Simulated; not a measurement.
```yaml
crystal:
  lattice:
    - [2.56047, 0.00000, 0.00000]
    - [-1.28024, 2.21743, 0.00000]
    - [0.00000, 0.00000, 14.68747]
  atoms:
    - { symbol: B, position: [0.00000, 0.00000, 0.00001] }
    - { symbol: N, position: [0.00000, 0.00000, 0.10775] }
    - { symbol: B, position: [0.66667, 0.33333, 0.14353] }
    - { symbol: N, position: [0.66667, 0.33333, 0.25037] }
    - { symbol: B, position: [0.33333, 0.66667, 0.28599] }
    - { symbol: N, position: [0.33333, 0.66667, 0.39289] }
    - { symbol: B, position: [0.00000, 0.00000, 0.42850] }
    - { symbol: N, position: [0.00000, 0.00000, 0.53541] }
    - { symbol: B, position: [0.66667, 0.33333, 0.57100] }
    - { symbol: N, position: [0.66667, 0.33333, 0.67789] }
    - { symbol: B, position: [0.33333, 0.66667, 0.71377] }
    - { symbol: N, position: [0.33333, 0.66667, 0.82152] }
    - { symbol: B, position: [0.66667, 0.33333, 0.85729] }
    - { symbol: N, position: [0.66667, 0.33333, 0.96410] }
```

Calculation: PBE (plane waves to 420 eV, PAW). Spin–orbit coupling is left out; PBE gaps are too small against experiment. Its k-point mesh 9×9×2, Fermi–Dirac width 0.01 eV.

**Question.** Which polytype is this, and how does it compare with the cubic form?

**Answer.** BN 7H (hcccchc), stacking ACBACBC, hexagonality 29 %, space group P3m1 (a stacking that need not occur in nature); +4.1 meV/atom against 3C, layer spacing over a = 0.8195 (ideal 0.8165).
